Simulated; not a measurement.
## Several settings converged on LaP (Fm-3m, 2 atoms in the cell)

```
CELL_PARAMETERS angstrom
      0.00000     3.02415     3.02415
      3.02415     0.00000     3.02415
      3.02415     3.02415     0.00000
ATOMIC_POSITIONS crystal
  La 0.00000 0.00000 0.00000
  P  0.50000 0.50000 0.50000
```

Base method: LDA (PW92), default PAW files made with PBE (plane waves).

Base settings: basis.ecutwfc = 420 eV; kpoints.mp_grid.grid = 9 9 9; hamiltonian.xc = lda; hamiltonian.pseudopotentials = {kind: paw} (the program's default PAW files); scf.occupations.method = fermi_dirac; scf.occupations.width = 0.1 eV.

Core times come from one kind of shared machine, to one figure; runs under 30 s give none.

**Zone-centre phonons against the mesh**

In this ladder: phonons.method = dfpt.

Frequencies are those of the unrelaxed cell, without the LO-TO term of polar crystals. The 0.0 at 3 3 3 is that of the acoustic modes: on this mesh the optical modes come out imaginary, an artefact that finer meshes remove.

Only quantities that move along the ladder and can be compared are tabulated.

| kpoints.mp_grid.grid | highest zone-centre frequency (cm⁻¹) | core time / last (rough) |
|---|---|---|
| 3 3 3 | 0.0 | – |
| 4 4 4 | 120.1 | – |
| 5 5 5 | 127.0 | – |
| 6 6 6 | 141.9 | – |
| 7 7 7 | 150.7 | – |
| 11 11 11 | 154.2 | – |
| 14 14 14 | 154.2 | 0.3 |
| 17 17 17 | 154.2 | 0.6 |
| 21 21 21 | 154.2 | 1 |

Coarsest kpoints.mp_grid.grid that holds the highest zone-centre frequency within 10 cm⁻¹ of the last step, with all finer ones: 7 7 7; the step before is off by 12 cm⁻¹.

**The q mesh of the phonons**

In this ladder: kpoints.mp_grid.grid = 12 12 12; phonons.method = dfpt.

Only quantities that move along the ladder and can be compared are tabulated.

Thermal sums run over frequencies interpolated from this q mesh.

| phonons.qmesh | zero-point energy (meV/atom) | vibrational free energy at 300 K (meV/atom) | core time / last (rough) |
|---|---|---|---|
| 1 1 1 | 18.67 | -63.98 | 0.02 |
| 2 2 2 | 27.96 | -28.86 | 0.1 |
| 3 3 3 | 28.32 | -29.10 | 0.3 |
| 4 4 4 | 28.48 | -28.40 | 1 |

Coarsest phonons.qmesh that holds the zero-point energy within 1 meV/atom of the last step, with all finer ones: 2 2 2, at about 0.1 of the last step's time; the step before is off by 9.8 meV/atom.

Coarsest phonons.qmesh that holds the vibrational free energy at 300 K within 2 meV/atom of the last step, with all finer ones: 2 2 2, at about 0.1 of the last step's time; the step before is off by 36 meV/atom.

On the base run: the starting cell comes from a database of computed structures (which also holds hypothetical and non-ambient phases and stackings), without a prior relaxation at this level. Its lattice was rescaled by up to half a per cent. In the base run, with a pressure of about -4 GPa the cell is away from its equilibrium volume at this level.

Keys are those of the program.
